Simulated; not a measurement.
Worked example: zone-centre phonon calculation of CsLaS2 (R-3m, 4 atoms in the cell).

Level of theory: LDA (PW92), default PAW files made with PBE (plane waves).

```xyz
4
Lattice="2.1551 1.2443 8.0601 -2.1551 1.2443 8.0601 0.0000 -2.4886 8.0601" Properties=species:S:1:pos:R:3 pbc="T T T"
Cs     0.0000     0.0000     0.0000
La     0.0000     0.0000    12.0902
S      0.0000     0.0000     5.5395
S      0.0000     0.0000    18.6409
```

Reference input (self-consistent single point, DFT, LDA (PW92), plane waves, default PAW files made with PBE): basis.ecutwfc = 420 eV; kpoints.mp_grid.grid = 7 7 7; hamiltonian.xc = lda; hamiltonian.pseudopotentials = {kind: paw} (the program's default PAW files); scf.occupations.method = fixed. This run's input differs from it in these lines:

```diff
@@ -19,6 +19,7 @@
   occupations: { method: fixed }
-output:
-  forces: true
-  eigenvalues: true
-  stress: true
+  convergence: { dr2_threshold: 1.0e-07 eV }
+phonons:
+  method: dfpt
+  dielectric: true
+  rigid_motions: translations
```

Output (repeated stretches shortened):

```
SCF iter   1: F=—  HF=-13327.746095 eV  |F-HF|=—  |Δ(HF+E_count)|=         —  Δρ=5.39e-3  dr2=5.64e-2  ethr=1.77e-3  ⟨swp⟩=6.5  Hψ=8598  notcnv=0  defer=85
all-band conjugate gradients solve this SCF's bands
preconditioner: auto → Resta (q_TF=auto, 2.161 Å⁻¹)
SCF iter   2: F=—  HF=-13327.732201 eV  |F-HF|=—  |Δ(HF+E_count)|=   1.39e-2  Δρ=2.36e-3  dr2=6.91e-3  ethr=1.76e-4  ⟨swp⟩=4.0  Hψ=4496  notcnv=0  defer=185
   [... lines left out ...]
SCF iter   4: F=—  HF=-13327.730450 eV  |F-HF|=—  |Δ(HF+E_count)|=   2.59e-4  Δρ=1.37e-4  dr2=3.88e-5  ethr=4.18e-6  ⟨swp⟩=2.4  Hψ=3123  notcnv=0  defer=157
SCF iter   5: F=—  HF=-13327.730365 eV  |F-HF|=—  |Δ(HF+E_count)|=   8.46e-5  Δρ=4.43e-5  dr2=3.09e-6  ethr=1.21e-7  ⟨swp⟩=2.5  Hψ=3383  notcnv=0  defer=60
SCF iter   6: F=—  HF=-13327.730367 eV  |F-HF|=—  |Δ(HF+E_count)|=   1.94e-6  Δρ=7.24e-6  dr2=1.34e-7  ethr=9.67e-9  ⟨swp⟩=2.0  Hψ=2846  notcnv=0  defer=60
SCF iter   7: F=-13327.730367 eV  HF=-13327.730367 eV  |F-HF|=2.66e-9  |Δ(HF+E_count)|=   7.05e-8  Δρ=1.62e-6  dr2=4.53e-9  ethr=3.13e-10  ⟨swp⟩=14.0  Hψ=18399  notcnv=0
SCF 1 converged in 7 iterations: F = -13327.730367 eV  dr2 = 4.53e-9
DFPT response loops at Γ: preconditioner auto → Resta (q_TF=auto, 2.161 Å⁻¹)  ε∞=5.1 (no band partly filled) …
── the response to a field inside a basis, on 8×8×8 k-points: an SCF that follows is theirs, and a resumed run solves both again ──
Crystal: 4 atoms, lattice volume = 129.685 Å³
Bands: 17, of which v1, the nominal top of the filled ones, is band 16 counted from 1 (15 counted from 0)
k-points: 60 of 512
Initial density: handed on by an earlier stage of this run
Initial wavefunctions: pseudopotential atomic-orbital guess (no wavefunctions were taken with the density)
Eigensolver: Dense (60 Hₖ)
   [... lines left out ...]
Free energy (F): -13327.730367 eV
Fermi energy:    5.358312 eV
   [... lines left out ...]
         84.51      1             1.9168
   [... 5 lines left out ...]
  optical modes at Γ + LO–TO along q̂ = [0.0000, 0.0000, 1.0000]:
      ω (cm⁻¹)  modes    IR ((D/Å)²/amu)
         49.80      2             0.1214
        106.16      1             0.5967
        149.38      2            29.1587
        176.30      2             0.0000
        229.66      1             0.0000
        254.34      1             7.0350
```

The first SCF converged in 7 iterations; the run's two SCFs took 10 in all. 

Summary of the result:
```
Property                                                                                                                             Result
----------------------------------------------------------------------------------------  -------------------------------------------------
Free energy E − TS (on the zero of these files)                                                                              -13327.7304 eV
Top of the valence band (on the code's own zero)                                                                                    5.36 eV
Gap on the k-point mesh                                                                                                             2.34 eV
Zone-centre frequencies (cm⁻¹; negative means imaginary)                                  0, 0, 0, 50, 50, 85, 149, 149, 176, 176, 201, 230
ε∞ at this k-point mesh, which may be far from converged in small-gap cells (xx, yy, zz)                                   5.22, 5.22, 4.39
Born charges at this mesh (mean of the diagonal, e)                                                      Cs 1.41, La 3.68, S -2.54, S -2.54
```

The starting cell comes from a database of computed structures (which also holds hypothetical and non-ambient phases and stackings), without a prior relaxation at this level. Its lattice was rescaled by up to half a per cent. The frequencies listed for the zone centre hold no LO-TO term.

Cost on one core of a shared machine: roughly 8 min.

Keys are those of the program.
